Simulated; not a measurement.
Consider a (001) superlattice of 4 layers of CaS and 12 of CdS (both in the rock salt type), in-plane lattice that of CdS; the cell holds Ca4S16Cd12 (CdS held in this type, which need not be the stable form). Offsets are the edge of CdS less that of CaS.

Values marked by level come from PBE (plane waves to 420 eV, PAW); HSE06 (plane waves to 420 eV, PAW); HSE06 with spin-orbit coupling (plane waves to 420 eV, PAW). Geometries and values that name no level are of the first. Values not marked SOC have no spin–orbit coupling; PBE gaps are too small against experiment. Its k-point mesh 8×8×1, Fermi–Dirac width 0.01 eV. HSE06 ran on meshes of its own (4×4×1, 5×5×4); its edges and gaps are taken over the mesh and over extra points off it, mostly where PBE has its edges.

Task: Predict its period, gap and band alignment.

Result: The period comes out as 44.60 Å and the in-plane lattice vector is 3.886 Å. The strain of bulk CaS held on this lattice, in plane and along the normal comes out as -3.79 %, then +1.57 %, the PBE gap of the superlattice over the mesh and listed points off it is 0.34 eV and the HSE06 gap of the superlattice over the mesh and listed points off it is 1.33 eV. The HSE06+SOC gap of the superlattice over the mesh and listed points off it comes out as 1.33 eV. The valence offset, CdS less CaS (PBE) is +0.51 eV. The valence offset, CdS less CaS (HSE06 edges on the PBE line-up) is +0.54 eV.
